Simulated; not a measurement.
Consider the following.

```yaml
crystal:
  lattice:
    - [-0.05184, 2.86422, 2.86422]
    - [2.86422, -0.05184, 2.86422]
    - [2.81238, 2.81238, 0.00000]
  atoms:
    - { symbol: As, position: [0.74745, 0.74745, 0.75255] }
    - { symbol: Al, position: [0.00255, 0.00255, 0.99745] }
```

No spin polarisation.

The values are results of an electronic-structure code, PBE, PAW, cutoff 420 eV, scalar-relativistic without spin-orbit coupling, not measurements. Settings: 10×10×10 k-points, 0.05 eV Fermi–Dirac smearing.

Q: Estimate the gap character.

A: Indirect, Γ → X.

Q: What stress (xx, yy, zz, yz, xz, xy; compression positive) does the calculation give?

A: (0.04, 0.04, -0.02, 0.00, 0.00, 1.86) GPa.

Q: Predict the smallest direct gap.

A: 1.59 eV.

The cells carry an imposed strain or load. Stability against distortions was not tested. The cell was made from AlAs in the zinc blende structure (space group F-43m, No. 216) by this change: tensor shear ε_xy = −1.81 %.
